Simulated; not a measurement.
Calculation: PBE (plane waves to 420 eV, PAW).

Electrostatic potential energy of an electron, averaged over planes parallel to the surface, in eV from the Fermi level, for the (100) surface of rock-salt TaC, Al on half the Ta sites of the top plane, c(2x2) (bottom of the slab: a bare face, its two planes held):

(z (Å), V (eV)): (4.01, 3.37); (4.30, 3.37); (4.58, 3.36); (4.87, 3.35); (5.16, 3.34); (5.44, 3.30); (5.73, 3.24); (6.02, 3.12); (6.30, 2.87); (6.59, 2.38); (6.88, 1.38); (7.16, -0.71); (7.45, -5.09); (7.73, -12.48); (8.02, -20.89); (8.31, -23.07); (8.59, -16.86); (8.88, -8.53); (9.17, -3.69); (9.45, -3.09); (9.74, -6.96); (10.03, -14.75); (10.31, -22.48); (10.60, -22.82); (10.89, -15.44); (11.17, -7.53); (11.46, -3.50); (11.74, -3.83); (12.03, -8.36); (12.32, -16.53); (12.60, -23.19); (12.89, -21.68); (13.18, -13.55); (13.46, -6.24); (13.75, -2.88); (14.04, -3.93); (14.32, -9.21); (14.61, -17.88); (14.90, -23.60); (15.18, -20.64); (15.47, -12.29); (15.76, -5.83); (16.04, -3.16); (16.33, -5.01); (16.61, -10.85); (16.90, -19.41); (17.19, -23.72); (17.47, -19.19); (17.76, -10.42); (18.05, -4.47); (18.33, -2.78); (18.62, -5.30); (18.91, -10.41); (19.19, -15.93); (19.48, -16.74); (19.77, -11.34); (20.05, -4.20); (20.34, 0.32); (20.62, 2.38); (20.91, 3.31); (21.20, 3.74); (21.48, 3.93); (21.77, 4.02); (22.06, 4.06); (22.34, 4.08); (22.63, 4.09); (22.92, 4.09); (23.20, 4.09); (23.49, 4.09); (23.78, 4.09)

Model: 24-atom slab, 11.0 Å thick at the start, 9x9x1 mesh, Fermi-Dirac 0.1 eV, dipole correction, 8 atoms held, the rest relaxed; held to the start's symmetry, so lower structures may exist; no spin, no spin-orbit, no U. It is one candidate, not shown to be the stable structure of the face.

Task: The surface cell has an area of 20.03 Å². What dipole along the normal does the step between the two vacuum levels imply?

Result: the top vacuum level lies 0.72 eV above the bottom one; p = −ε₀ A ΔV (ε₀ = 0.005526 e/(V·Å)) gives -0.08 e·Å a cell.
